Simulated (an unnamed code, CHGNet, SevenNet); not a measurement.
# Ladder of methods for the elastic constant C13 of white tin (β-Sn)

Reference value: 44 GPa (measured, temperature not stated, not corrected to a static lattice; as tabulated in Blaschke (2018), arXiv:1804.01586). Other published measurements of this constant are markedly lower, so the differences below hold for this reference only.

Question: What do CHGNet-r²SCAN, SevenNet-l3i5, LDA, BLYP, PBE, PBEsol, PBE-D3(BJ), r²SCAN, r²SCAN+rVV10 give, and how far is each from the reference?

Answer: 
| level (code) | value (GPa) | cell (Å³/atom) | difference (%) |
|---|---|---|---|
| CHGNet-r²SCAN | 24.4 | 33.01 | -45 |
| SevenNet-l3i5 | 30.3 | 28.37 | -31 |
| LDA (unnamed code) | 38.1 | 26.17 | -13.4 |
| BLYP (unnamed code) | 24.0 | 31.19 | -45 |
| PBE (unnamed code) | 30.2 | 28.41 | -31 |
| PBEsol (unnamed code) | 35.1 | 26.88 | -20 |
| PBE-D3(BJ) (unnamed code) | 32.3 | 27.21 | -27 |
| r²SCAN (unnamed code) | 37.8 | 27.05 | -14.1 |
| r²SCAN+rVV10 (unnamed code) | 36.5 | 27.13 | -17.0 |

Once the reference is moved by up to 10.0 % (a margin picked here for doubts on the reference and the settings, and for temperature and zero-point motion) and values within 1.7 % count as equal, the nearest can be LDA (-13.4 %) or r²SCAN (-14.1 %). Of the levels that keep white tin's structure, BLYP (-45 %) is the farthest. CHGNet-r²SCAN's cell relaxed away from white tin: its c is nearly as long as a, where white tin's c is about half of a, so its value belongs to another structure. All 9 values lie below this reference, but against a lower measured value the signs and the nearest level can change. A very large miss is first of all the level's own, though another phase or state, or a fault of the measured value, is possible (BLYP).

The measured value isn't corrected to a static lattice, so vibrations enter the comparison.  PBE-D3(BJ): the dispersion coefficients are held fixed in the derivatives. Values are at the level's own equilibrium cell; r²SCAN at the measured cell. Cutoffs differ between the levels. The unnamed code's density-functional and Hartree–Fock values are scalar-relativistic unless marked +SOC, with PAW data made under PBE.

Machine-learned potentials (CHGNet-r²SCAN, SevenNet-l3i5) are trained on DFT data: a solid inside that data is no test of them.

Differences are worked out from the printed values.

The unnamed code is an electronic-structure program.
